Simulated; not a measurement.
## Pressure series in CaF2

The reference is CaF₂ (space group Pmc2_1, No. 26; a = 3.470 Å, b = 4.105 Å, c = 5.876 Å; a cell from a computed database, its experimental status unchecked).

Cell and atoms are relaxed at each pressure.

All numbers come from PBEsol, PAW, 420 eV (scalar-relativistic without spin-orbit coupling), earlier PAW set.

| pressure (GPa) | volume per atom (Å³/atom) |
|---|---|
| -2 | 14.373 |
| -1 | 14.152 |
| 0 | 13.949 |
| 0.7 | ? |
| 1.5 | 13.668 |
| 3 | 13.413 |
| 5 | 13.103 |
| 7.5 | 12.758 |
| 10 | 12.449 |

Q: Fit the third-order Birch–Murnaghan form P(V) = (3B₀/2)[(V₀/V)^(7/3) − (V₀/V)^(5/3)]·[1 + (3/4)(B₀′ − 4)((V₀/V)^(2/3) − 1)] (squares taken in P) to the rows shown and predict the withheld row.

A: Least squares on the printed values gives V₀ = 13.950 Å³/atom, B₀ = 71.0 GPa, B₀′ = 3.8; this predicts 13.815 Å³/atom, and the run gives 13.814 Å³/atom, in agreement.

Load acts through the strain it causes; cell and atoms are relaxed under it. Whether these cells are dynamically stable was not tested. Competing high-pressure phases were not computed.
